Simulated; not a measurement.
# InF₃ (R-3c, No. 167; cell taken from a computed entry)

Method: PBEsol (plane waves, PAW).

Settings: plane-wave cutoff 500 eV, 10×10×10 k mesh, gaussian smearing 0.02 eV, scalar-relativistic PAW data made under PBE.

Cell (relaxed at this level):

```xyz
8
Lattice="2.7037 1.5610 4.8260 -2.7037 1.5610 4.8260 0.0000 -3.1220 4.8260" Properties=species:S:1:pos:R:3 pbc="T T T"
In     0.0000     0.0000     7.2390
In     0.0000     0.0000     0.0000
F     -1.0221     1.3517     6.0325
F      1.0221    -1.3517     8.4455
F     -0.6595    -1.5610     6.0325
F      0.6595     1.5610     8.4455
F      1.6816     0.2093     6.0325
F     -1.6816    -0.2093     8.4455
```

band gap: 4.17 eV (on the SCF k mesh)

Note: the relaxation could not lower the start's symmetry, so the cell can be a saddle point above a distorted one.

Spin–orbit coupling is not included.

The computed numbers hold no vibrational or temperature effects.

Cost on a shared machine: about 8 core-minutes (a rough figure).
